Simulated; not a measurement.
The parent structure is ScCuO2 (space group P6_3/mmc, No. 194; a = 3.203 Å, c = 11.284 Å). Axes: x lies along a and z along c of the hexagonal cell.

Computed with an electronic-structure code, PBEsol, PAW, cutoff 420 eV, no SOC.

Now apply this change: uniaxial strain ε_zz = +3.00 %, all other strain components held at zero, atoms relaxed at fixed cell.

**Question.** Predict the stress tensor and what it implies for the stiffness.

**Answer.** Stress of the strained cell less that of the base (GPa, compression positive):
```
  -2.85    0.00    0.00
   0.00   -2.85    0.00
   0.00    0.00  -10.94
```

Then −Δσ_ii/ε with ε = 0.0300 gives secant stiffness values (nonlinear terms included at this strain): C33 ≈ 365 GPa, C13 ≈ 95 GPa and C23 ≈ 95 GPa.

As a check, the harmonic strain energy −½ V₀ Δσ:ε is 13 meV/atom; the computed energy rise is 13 meV/atom.

Whether these cells are dynamically stable was not tested. No Hubbard U is applied. The final runs are not spin-polarised.
